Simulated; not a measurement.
Start from a hypothetical layered form of SiO2 (space group P4_2/nmc, No. 137; a = 2.8211 Å, c = 8.6033 Å): separate sheets stacked along c, in which each Si has four O neighbours at 1.65 Å and each O bridges two Si.

Levels (PAW): PBEsol (420 eV, no spin-orbit coupling); r2SCAN (500 eV, no spin-orbit coupling).

The geometry is relaxed with PBEsol.

| Property | Result |
|---|---|
| PBEsol lowest conduction level above the VBM at special points | Γ 5.03 eV; Z 5.67 eV; M 7.22 eV; A 7.72 eV |
| PBEsol pressure | 0.0 kbar |
| PBEsol gap character | indirect, M–Γ (48 % along) → Γ |

### Question
How does going to r2SCAN change the lowest conduction level above the VBM at special points, pressure and gap character?

### Answer
The lowest conduction level above the VBM at special points becomes Γ 5.89 eV; Z 6.55 eV; M 8.14 eV; A 8.66 eV (PBEsol: Γ 5.03 eV; Z 5.67 eV; M 7.22 eV; A 7.72 eV); the pressure goes from zero to -26.5 kbar; the gap character stays indirect, M–Γ (48 % along) → Γ.

Some levels are single points on a geometry relaxed with another level. Each relaxation kept the symmetry of its starting cell; stability was not tested. The base is a generated model structure; SiO2 need not exist in this form.
